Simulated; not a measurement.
GaNi: thickness series

Base system: GaNi in the CsCl type structure (space group Pm-3m, No. 221; a = 2.873 Å; non-magnetic). Axes: x, y, z lie along the cube axes.

Free-standing slabs (2 atom(s) a layer) normal to [110] with 15 Å of vacuum; in-plane cell held at bulk.

The values are results of plane-wave PAW DFT at the PBEsol level (unnamed code 420 eV), no spin-orbit coupling, not measurements.

Notes on the quantities. excess energy per area of both faces: slab less bulk energy over the cell's area: twice a surface energy; uncertain by up to 0.2 J/m²; layer's space group: with vacuum.

| case | excess energy per area of both faces | thickness between the outermost nuclei | layer's space group | shortest interatomic distance |
|---|---|---|---|---|
| base | – | – | – | 2.488 Å |
| 1 layer | – | – | Pmmm (No. 47) | 2.488 Å |
| 2 layers | 2.75 J/m² | 2.27 Å | Pmma (No. 51) | ? |
| 3 layers | 2.6 J/m² | 4.35 Å | Pmmm (No. 47) | ? |
| 4 layers | 2.6 J/m² | 6.38 Å | Pmma (No. 51) | 2.389 Å |
| 5 layers | 2.6 J/m² | 8.42 Å | Pmmm (No. 47) | 2.397 Å |
| 6 layers | 2.6 J/m² | 10.46 Å | Pmma (No. 51) | 2.395 Å |
| 7 layers | 2.6 J/m² | 12.49 Å | Pmmm (No. 47) | 2.395 Å |

Complete the table.


- 2 layers, shortest interatomic distance: 2.498 Å
- 3 layers, shortest interatomic distance: 2.391 Å

The excess energy carries the mismatch between the slab's and the bulk's meshes. Whether these cells are dynamically stable was not tested. Starting moments died away, wholly or in part, for the base; another magnetic solution may exist. The final runs are not spin-polarised.
